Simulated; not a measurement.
Some atoms of an NVE trajectory of WS2 (2H layers), cell W32S64, begun in the crystal structure [in the run: it stayed crystalline; mean temperature 1079 K (target 1120 K); density 7.64 g/cm³]; time step 2.0 fs, velocity Verlet. Method: PBE + D3(BJ) (plane waves, PAW). On the run's last frame a denser k-mesh moved the forces by 0.033 eV/Å rms, the static pressure by -0.38 GPa and the free energy by -17 meV/atom, which is about how far such values are converged.

```csv
atom,mass (u),x y z (Å),v (Å/fs),F (eV/Å)
S27,32.060,2.95959 1.59229 7.60251,0.004330 0.009064 -0.001612,1.4515 1.1007 0.1710
S28,32.060,4.70471 0.86098 1.41209,-0.004552 -0.001022 0.005468,0.2263 0.3294 1.3397
W69,183.840,7.97410 6.25816 9.23083,-0.003639 0.003089 0.000004,-0.6155 1.3885 -0.2785
S76,32.060,10.96634 0.85499 1.62822,-0.004201 0.006007 -0.004064,0.8103 1.0326 -0.5432
```

Task: Give their positions one step later.

Result: x' = x + vΔt + FΔt²/(2m), with 1 eV/(Å·u) = 0.0096485 Å/fs².
| atom | x' y' z' (Å) |
|---|---|
| S27 | 2.96912 1.61108 7.59939 |
| S28 | 4.69574 0.85914 1.42383 |
| W69 | 7.96676 6.26448 9.23081 |
| S76 | 10.95843 0.86763 1.61977 |
